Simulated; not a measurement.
**CaO: energy against volume**

CaO (rock salt, Fm-3m, 13.542 Å³/atom at rest, cube axes along x, y and z) under an equal strain ε along all three axes. PBEsol in a plane-wave DFT program (PAW, default set), 420 eV, 12×12×12 Γ-centred mesh, Fermi-Dirac smearing 0.05 eV; ions are relaxed within the symmetry of each cell.

Here V stands for volume and E for E less E0.

```csv
volume (Å³/atom),E less E0 (meV/atom),pressure (GPa)
12.745,18.80,7.99
12.941,10.40,5.78
13.140,4.53,3.72
13.340,1.09,1.79
13.542,0.00,0.00
13.746,1.07,-1.68
13.952,4.24,-3.23
14.160,9.41,-4.68
14.371,16.45,-6.03
14.797,?,?
```

Task: Using the third-order Birch-Murnaghan form, a cubic in V^(-2/3), estimate the missing E at V = 14.797 from the other rows, showing the fit.

Result: With u = V^(-2/3) - 0.176, the rows have u = 0.007276, 0.005421, 0.003585, 0.001785, 0.000013, -0.001733, -0.003452, -0.005146, -0.006823. Least squares gives E = -0.006 - 12.65·u + 354340·u² + 370062·u³. Residuals (row less fit): -0.003, 0.003, 0.010, -0.013, 0.006, -0.008, -0.005, 0.018, -0.008; standard error 0.013 (degrees of freedom: 5). Its minimum lies at u = 0.000018, so V0 = (0.176018)^(-3/2) = 13.54. There d²E/du² = 708700 and d³E/du³ = 2220000, so B0 = (4/9) × 13.54^(-7/3) × 708700 × 0.160218 = 115 GPa (the last factor turns the table's units into GPa). At the withheld row, u = -0.010086, so E = -0.006 - 12.65 × (-0.010086) + 354340 × (-0.010086)² + 370062 × (-0.010086)³ = 35.788 meV/atom. The calculation gives 35.79 meV/atom, which the fit meets to the printed digits. The row lies outside the fitted rows, so this is an extrapolation. From the scatter of the fitted rows alone, a prediction at this place has a standard error of 0.051 meV/atom, so the miss is 0.0 times that.

Other structures, which can take over under pressure, weren't tried. Rows are the converged runs of the series near zero and its far end; series whose fitted rows scatter by over a few per cent of the range, as at a crossing or softening among them, aren't shown in this form.
